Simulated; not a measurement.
The starting structures come from a database of crystals and need not be the phases stable at ambient conditions.

 Where the default PAW files enter, the runs use the earlier of the program's two default sets.

By PBEsol, the system below comes out a metal.

Input:

```yaml
crystal:
  lattice:
    - [2.75138, 0.00000, 0.00000]
    - [-1.37569, 2.38276, 0.00000]
    - [0.00000, 0.00000, 4.46229]
  atoms:
    - { symbol: Ir, position: [0.66667, 0.33333, 0.75000] }
    - { symbol: Ir, position: [0.33333, 0.66667, 0.25000] }
```

Space group of this cell: P6_3/mmc, hcp (Mg type). The cell is taken as given; by PBEsol its mean pressure is -12.5 GPa.

Method: PBEsol (plane waves, PAW).

The current runs along the normal of the first two printed vectors; no spin-orbit coupling. Scaled by the factor s: both lengths across the current (ions clamped). Meshes 24×24×14 and 42×42 across the current in all rows.

```csv
s,mean pressure (GPa),ballistic conductance per area (both spins) (× 10¹⁵ S/m²)
0.98,1.8,2.37
1.00,-12.5,2.28
1.02,-23.6,?
```

Take the slope of the ballistic conductance per area (both spins) against ln s from the two given rows, extrapolate to s = 1.02, and say what the run there gives.

Slope = (2.37 − 2.28) / ln 0.98 = -4.45 × 10¹⁵ S/m². The line gives 2.28 + (-4.45) × ln 1.02 = 2.19 × 10¹⁵ S/m². The run gives 2.11 × 10¹⁵ S/m², 0.08 × 10¹⁵ S/m² under the line: the conductance falls by nearly twice the predicted step.
